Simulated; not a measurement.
Defect: interstitial H in polar orthorhombic ZrO2 with all lengths changed by +1 %, charge state +1. These are PBE, PAW (plane waves to 420 eV) values and carry that method's errors.

96-site cell at the strained lattice (strain from the relaxed PBE one, atoms relaxed), the Γ point alone, smearing 0.01 eV, spin-restricted, no finite-size correction. Static, classical nuclei. The host's phase is taken as given; its stability against other phases was not computed. The charge state is imposed; whether it is stable for some Fermi level was not computed. Sites that were not tried may lie lower. The start lies 0.15 eV above the lowest site run (PBE).

Barriers: single points on a 2×2×2 k-point mesh shifted by half a step at the bands' geometries.

Relaxed starting cell (atoms counted from 1):

```xyz
97
Lattice="10.7541 0.0000 0.0000 0.0000 10.2979 0.0000 0.0000 0.0000 10.3590" Properties=species:S:1:pos:R:3 pbc="T T T"
Zr     2.8443     3.7885     1.3479
Zr     2.8733     3.7771     6.5338
Zr     2.8325     8.9380     1.3657
Zr     2.7578     8.8188     6.6086
Zr     8.2082     3.8005     1.3644
Zr     8.2662     3.8190     6.5216
Zr     8.2259     8.9440     1.3640
Zr     8.2320     8.9558     6.5430
Zr     5.2078     3.8027     3.9341
Zr     5.2188     3.8186     9.1563
Zr     5.2291     8.9007     3.8679
Zr     5.1998     8.9549     9.1230
Zr    10.5860     3.7798     3.9342
Zr    10.5836     3.7946     9.1440
Zr    10.5930     8.9452     3.9604
Zr    10.5811     8.9347     9.1457
Zr     2.4966     1.3988     3.8747
Zr     2.5346     1.3392     9.1370
Zr     2.5121     6.4919     3.9676
Zr     2.5242     6.4657     9.1735
Zr     7.9160     1.3683     3.9413
Zr     7.9200     1.3398     9.1615
Zr     7.9003     6.5136     3.9533
Zr     7.8968     6.5211     9.1174
Zr     0.1416     1.3668     1.3449
Zr     0.1907     1.3668     6.5473
Zr     0.1412     6.5097     1.3819
Zr     0.1388     6.4797     6.5637
Zr     5.5297     1.3554     1.3635
Zr     5.6756     1.5004     6.6017
Zr     5.5407     6.5136     1.3384
Zr     5.5429     6.5175     6.5321
O      4.6085     4.8598     0.5550
O      4.6395     4.8526     5.7265
O      4.6238     9.9977     0.5575
O      4.6440    10.0659     5.7657
O      9.9958     4.8492     0.5704
O     10.0153     4.8412     5.7257
O      9.9903    10.0075     0.5490
O     10.0473    10.0013     5.7478
O      3.4229     4.8398     3.1532
O      3.4267     4.8407     8.3341
O      3.4527    10.0062     3.1563
O      3.4199     9.9731     8.3389
O      8.8000     4.8513     3.1532
O      8.8128     4.8623     8.3171
O      8.8171     9.9989     3.1567
O      8.8150     9.9970     8.3332
O      0.7452     0.3212     3.1458
O      0.7587     0.2709     8.3089
O      0.7307     5.4652     3.1680
O      0.7396     5.4303     8.3353
O      6.1262     0.3033     3.1528
O      6.1359     0.3183     8.3363
O      6.1150     5.4634     3.1419
O      6.1134     5.4658     8.3227
O      1.9325     0.3086     0.5713
O      2.0677     0.2725     5.7136
O      1.9258     5.4490     0.5715
O      1.9513     5.4464     5.7579
O      7.3166     0.3091     0.5726
O      7.3313     0.3374     5.7528
O      7.3037     5.4518     0.5450
O      7.3381     5.4962     5.7492
O      1.4774     2.7572     2.6193
O      1.5688     2.6847     7.8070
O      1.5160     7.8849     2.6892
O      1.4922     7.8266     7.8814
O      6.8742     2.7269     2.6583
O      6.9505     2.7295     7.8401
O      6.8756     7.8856     2.6472
O      6.8940     7.8842     7.8170
O      1.1573     2.7128     0.0412
O      1.1946     2.7050     5.2137
O      1.1515     7.8759     0.0972
O      1.1436     7.8562     5.2898
O      6.5336     2.7234     0.0688
O      6.6058     2.8038     5.2514
O      6.5356     7.8800     0.0518
O      6.5115     7.9118     5.2340
O      3.8475     2.4313     0.0571
O      3.8986     2.3949     5.2351
O      3.8450     7.5821     0.0543
O      3.8364     7.6177     5.2286
O      9.2232     2.4366     0.0658
O      9.2594     2.4263     5.2334
O      9.2180     7.5805     0.0659
O      9.2150     7.5962     5.2390
O      4.1746     2.4298     2.6401
O      4.2615     2.4565     7.8338
O      4.2020     7.5673     2.6261
O      4.1958     7.5799     7.8117
O      9.5627     2.4245     2.6456
O      9.6284     2.4363     7.8212
O      9.5730     7.5853     2.6562
O      9.5780     7.5802     7.8341
H      3.8196     0.2998     5.5978
```
Cell charge +1.

End state 1 differs by these moves (Å; atoms that move under 0.08 Å are left out):

| atom | element | Δx | Δy | Δz |
|---|---|---|---|---|
| 2 | Zr | -0.05 | 0.14 | 0.12 |
| 4 | Zr | 0.11 | 0.09 | -0.07 |
| 11 | Zr | -0.02 | 0.03 | 0.10 |
| 17 | Zr | -0.07 | -0.04 | -0.07 |
| 20 | Zr | -0.02 | 0.08 | -0.03 |
| 30 | Zr | -0.09 | -0.19 | 0.01 |
| 34 | O | -0.03 | -0.09 | 0.01 |
| 36 | O | 0.03 | -0.13 | 0.02 |
| 58 | O | -0.06 | 0.07 | 0.05 |
| 64 | O | -0.05 | -0.08 | -0.06 |
| 74 | O | -0.09 | -0.02 | -0.04 |
| 78 | O | -0.16 | -0.13 | -0.01 |
| 81 | O | 0.00 | 0.00 | 0.08 |
| 82 | O | -0.21 | -0.21 | 0.26 |
| 84 | O | 0.03 | -0.08 | 0.01 |
| 86 | O | -0.09 | 0.03 | 0.01 |
| 89 | O | -0.01 | -0.01 | 0.13 |
| 90 | O | 0.00 | -0.03 | 0.10 |
| 97 | H | -0.71 | 1.14 | 0.32 |

Task: What is the computed forward and backward barriers to end state 1 (PBE, PAW)?

Result: forward 0.55 eV, backward 0.26 eV; at the saddle point atom 97 has neighbours O at 1.13, O at 1.36; Zr at 2.14 Å. The saddle point's order was not checked.
